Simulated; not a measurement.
The parent structure is LiNbO₃ (space group R3c, No. 161).

```
CELL_PARAMETERS angstrom
      2.56733     1.48225     4.60804
     -2.56733     1.48225     4.60804
      0.00000    -2.96450     4.60804
ATOMIC_POSITIONS crystal
  Li 0.28078 0.28078 0.28078
  Li 0.78078 0.78078 0.78078
  Nb 0.99839 0.99839 0.99839
  Nb 0.49839 0.49839 0.49839
  O  0.10932 0.35998 0.71863
  O  0.71863 0.10932 0.35998
  O  0.35998 0.71863 0.10932
  O  0.21863 0.85998 0.60932
  O  0.85998 0.60932 0.21863
  O  0.60932 0.21863 0.85998
```

Cartesian axes are those of the cell as printed.

Calculations: plane-wave PAW DFT at the PBEsol level (unnamed code 420 eV), no spin-orbit coupling.

One thing is altered: the cell is compressed by 0.75 % along x with no lateral relaxation, atoms relaxed at fixed cell.

Q: Predict the stress tensor and what it implies for the stiffness.

A: Stress of the strained cell less that of the base (GPa, compression positive):
```
   1.53    0.00    0.00
   0.00    0.48    0.06
   0.00    0.06    0.54
```

Then −Δσ_ii/ε with ε = -0.0075 gives relaxed-ion elastic constants: C11 ≈ 204 GPa, C12 ≈ 64 GPa and C13 ≈ 71 GPa.

No phonon test of stability was made.
